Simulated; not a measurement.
Strongest site found for several adsorbates on 4H silicon carbide (0001) (H on every top atom).

Host crystal: 4H silicon carbide, with a band gap (PBE, scalar-relativistic without spin-orbit coupling).

Computed with PBE (plane waves to 420 eV, PAW).

Counted are starts at which the adsorbate stayed whole and on top. Thin slabs; no dispersion, zero-point or thermal terms; energies are against the bulk element, so a positive value means less stable than in that bulk, not unbound from the surface. Atoms were relaxed from symmetric sites with the symmetry kept, so lower positions off these sites may exist.

```tsv
adsorbate, area an adsorbate	reference	bonded to	E_ads (eV)	shortest bond to the host (Å)
W, 33 Å²	an atom of bcc W	3 H	7.82	?
Li, 33 Å²	an atom of bcc Li	3 H	?	1.92
C, 33 Å²	an atom of graphite	H	6.92	?
Ru, 33 Å²	an atom of hcp Ru	3 H + 3 Si	?	1.77
Ag, 33 Å²	an atom of fcc Ag	H	?	2.08
```

Task: Fill in the missing entries.

Result: 
- W, 33 Å², shortest bond to the host (Å): 2.11
- Li, 33 Å², E_ads (eV): 1.20
- C, 33 Å², shortest bond to the host (Å): 1.27
- Ru, 33 Å², E_ads (eV): 3.91
- Ag, 33 Å², E_ads (eV): 2.42
